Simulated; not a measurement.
Starting structure for Al on the 1x1 (100) surface of monoclinic ZrO2 (cut with top plane 2 O), one in a 1x1 cell, started at the site 'hollow O-O-O'.

Host crystal: monoclinic ZrO2, with a band gap (PBE, scalar-relativistic without spin-orbit coupling).

```
CELL_PARAMETERS angstrom
      5.24177     0.00000     0.00000
      0.00000     5.37884     0.00000
      0.00000     0.00000    29.00000
ATOMIC_POSITIONS crystal
  O  0.19624 0.87249 0.33776
  O  0.30376 0.37249 0.33776
  Zr 0.07348 0.16444 0.37438
  Zr 0.42652 0.66444 0.37438
  O  0.74107 0.90195 0.40069
  O  0.75893 0.40195 0.40069
  O  0.24260 0.43749 0.42438
  O  0.25740 0.93749 0.42438
  Zr 0.55443 0.17422 0.45111
  Zr 0.94557 0.67422 0.45111
  O  0.66766 0.50149 0.48762
  O  0.83234 0.00149 0.48762
  O  0.16766 0.67438 0.51238
  O  0.33234 0.17438 0.51238
  Zr 0.05443 0.00165 0.54889
  Zr 0.44557 0.50165 0.54889
  O  0.74260 0.73839 0.57562
  O  0.75740 0.23839 0.57562
  O  0.24107 0.27393 0.59931
  O  0.25893 0.77393 0.59931
  Zr 0.57348 0.01144 0.62562
  Zr 0.92652 0.51144 0.62562
  O  0.69624 0.30339 0.66224
  O  0.80376 0.80339 0.66224
  Al 0.19624 0.14452 0.70155
```

Method: PBE (plane waves to 420 eV, PAW).

Slab: 25 atoms, 9.4 Å thick at the start under the adsorbate (thin: gaps and levels are the slab's own); k 4x4x1, smearing 0.01 eV, dipole-corrected; 12 atoms held, the rest relaxed; no symmetry held; spin-polarised, no spin-orbit, no U, no dispersion correction. Held atoms (counted from 1): 1, 2, 3, 4, 5, 6, 7, 8, 9, 10, 11, 12.

Task: Which atoms move most when this structure relaxes, how far, and what energy is gained?

Result: the energy falls by 1.74 eV. The run ends with a moment of 0.0 μB a cell. At the end it is bonded to 2 O + 4 Zr. In PBE it is, or lies within 0.03 eV of, the lowest of the starts that converged. Moves over a fifth of the largest (Å, atoms counted from 1):

```tsv
atom	Δx	Δy	Δz
Al25	-0.86	-0.77	-0.38
O23	0.57	-0.37	0.16
O24	0.01	-0.20	0.14
```

Path of the relaxation:

```csv
step,E − E_final (eV),largest force component (eV/Å)
1,1.739,0.808
3,1.376,0.882
5,0.717,0.858
7,0.187,0.661
8,0.123,0.911
10,0.021,0.480
13,0.001,0.065
16,0.000,0.023
```
